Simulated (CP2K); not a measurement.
**Parameter sweep on ZnS (P6_3mc, 16 atoms in the cell)**

```yaml
crystal:
  lattice:
    - [3.73298, 0.00000, 0.00000]
    - [-1.86649, 3.23286, 0.00000]
    - [0.00000, 0.00000, 24.39812]
  atoms:
    - { symbol: Zn, position: [0.33333, 0.66667, 0.74991] }
    - { symbol: Zn, position: [0.66667, 0.33333, 0.24991] }
    - { symbol: Zn, position: [0.33333, 0.66667, 0.12479] }
    - { symbol: Zn, position: [0.66667, 0.33333, 0.62479] }
    - { symbol: Zn, position: [0.00000, 0.00000, 0.00004] }
    - { symbol: Zn, position: [0.00000, 0.00000, 0.50004] }
    - { symbol: Zn, position: [0.66667, 0.33333, 0.87532] }
    - { symbol: Zn, position: [0.33333, 0.66667, 0.37532] }
    - { symbol: S, position: [0.00000, 0.00000, 0.59371] }
    - { symbol: S, position: [0.00000, 0.00000, 0.09371] }
    - { symbol: S, position: [0.66667, 0.33333, 0.96899] }
    - { symbol: S, position: [0.33333, 0.66667, 0.46899] }
    - { symbol: S, position: [0.33333, 0.66667, 0.21850] }
    - { symbol: S, position: [0.66667, 0.33333, 0.71850] }
    - { symbol: S, position: [0.66667, 0.33333, 0.34393] }
    - { symbol: S, position: [0.33333, 0.66667, 0.84393] }
```

Base run A: PBE, GPW, DZVP-MOLOPT-SR-GTH basis, GTH-PBE potentials (GTH_POTENTIALS) run with CP2K 2026.2, self-consistent single point.

Its settings: CUTOFF = 600 Ry; REL_CUTOFF = 50 Ry; KPOINTS/SCHEME = MONKHORST-PACK 8 8 2; GAMMA_CENTERED = T; XC_FUNCTIONAL = PBE; Zn/BASIS_SET = DZVP-MOLOPT-SR-GTH-q12; Zn/POTENTIAL = GTH-PBE-q12; S/BASIS_SET = DZVP-MOLOPT-SR-GTH-q6; S/POTENTIAL = GTH-PBE-q6; METHOD = GPW; EPS_DEFAULT = 1e-10; NGRIDS = 5; SCF_GUESS = ATOMIC; EPS_SCF = 1e-06; MAX_SCF = 100; ADDED_MOS = 23; MIXING/METHOD = BROYDEN_MIXING; MIXING/ALPHA = 0.3; MIXING/NBUFFER = 10.

The starting cell comes from a database of computed structures (which also holds hypothetical and non-ambient phases and stackings), without a prior relaxation at this level. Its lattice was rescaled by a random factor within 2.5 % of one. Values carry the incompleteness of an atom-centred basis. In the base run, with a pressure of about 8 GPa the cell is away from its equilibrium volume at this level.

Runs:
- B: XC_FUNCTIONAL: PBE → PADE; Zn/POTENTIAL: GTH-PBE-q12 → GTH-PADE-q12; S/POTENTIAL: GTH-PBE-q6 → GTH-PADE-q6 [LDA (Pade form)]
- C: XC_FUNCTIONAL: PBE → PBE:PBESOL [PBEsol]
- D: XC_FUNCTIONAL: PBE → PBE:REVPBE [revPBE]
- E: XC_FUNCTIONAL: PBE → BLYP; Zn/POTENTIAL: GTH-PBE-q12 → GTH-BLYP-q12; S/POTENTIAL: GTH-PBE-q6 → GTH-BLYP-q6 [BLYP]
- F: XC_FUNCTIONAL: PBE → GGA_X_WC + GGA_C_PBE [Wu-Cohen GGA]
- G: XC_FUNCTIONAL: PBE → GGA_X_PW91 + GGA_C_PW91 [PW91]

| run | pressure (GPa) | gap on the mesh (eV) |
|---|---|---|
| A | 8.33 | 2.423 |
| B | 1.48 | 2.156 |
| C | 4.56 | 2.240 |
| D | (withheld) | 2.526 |
| E | 12.37 | 2.418 |
| F | (withheld) | 2.235 |
| G | (withheld) | 2.402 |

Task: Complete the blanks.

Result: 
- D, pressure (GPa): 9.91
- F, pressure (GPa): 4.83
- G, pressure (GPa): 8.10

Left out of this page: 1 run of the series unsound by tests on forces, stress, charge or solver warnings.
